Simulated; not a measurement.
## Point defect Hf on the Al site + N vacancy in wurtzite AlN

Computed with PBE, PAW (plane waves to 420 eV). Cell: 96 sites, 3×2×2 repeats of a cell of 8 atoms; final energies on a 2×2×2 shifted mesh. Sites at the start: the Al site; N 1.91 Å away, along c. Finite-size correction: monopole term and site-potential alignment. Dielectric constants: PBE linear response of the host. Host gap at this level: 4.03 eV. These values are not converged in cell size to better than tenths of an eV. Levels are measured in PBE's own, too narrow, gap. Spin–orbit coupling is left out, which matters for these heavy elements. Each state is the lowest found from its start.

Formation energies E_f are given with the Fermi level at the valence-band maximum. Chemical conditions: Al-rich (Δμ(Al) = 0.00 eV, Δμ(N) = -2.74 eV, Δμ(Hf) = -0.58 eV, bounded by rock-salt HfN; only phases computed here count, gases as isolated molecules at 0 K); N-rich (Δμ(Al) = -2.74 eV, Δμ(N) = 0.00 eV, Δμ(Hf) = -3.51 eV, bounded by Hf3N4 (I-43d); only phases computed here count, gases as isolated molecules at 0 K). Reference phases: Al: fcc Al, Hf: hcp Hf, N: N2 molecule in a box.

The name describes the start; the neighbours show where the atoms ended.

Charges with a result: +2, +1, 0, −1. Others weren't obtained, and one of them could lie lower, also by skipping a charge.

```csv
charge,moment (μB),largest move off a lattice site (Å),neighbours of the last Hf atom of the defect at the end (Å),image correction with alignment (eV),"E_f, Al-rich (eV)","E_f, N-rich (eV)",above the lowest spin state (eV)
+2,not spin-polarised,0.13,"N 2.01, N 2.01, N 2.01",1.37,-0.38,2.55,0.00
+1,1.0,0.15,"N 2.03, N 2.05, N 2.07, Al 3.00, Al 3.02, Al 3.03",0.48,1.57,4.50,0.00
0,2.0,0.21,"N 2.09, N 2.09, N 2.09, Al 2.90, Al 2.90, Al 2.90",0.00,4.03,6.96,0.00
0,not spin-polarised,0.18,"N 2.04, N 2.09, N 2.11, Al 2.90, Al 2.91, Al 2.92",0.00,4.30,7.24,0.27
−1,1.0,0.22,"N 2.10, N 2.12, N 2.13, Al 2.81, Al 2.83, Al 2.83",-0.05,7.44,10.37,0.00
```

Transition levels above the valence-band maximum: ε(+2/+1) = 1.95 eV; ε(+1/0) = 2.46 eV; ε(0/−1) = 3.41 eV. On the lower envelope of the bound states, inside the gap: (+2/+1) at 1.95 eV; (+1/0) at 2.46 eV; (0/−1) at 3.41 eV.

Flagged in the runs: a host whose relaxation on this sampling wasn't shown to rest, a strain field that reaches the edge of the cell.

All states together cost about 4 core-hours (a rough figure).
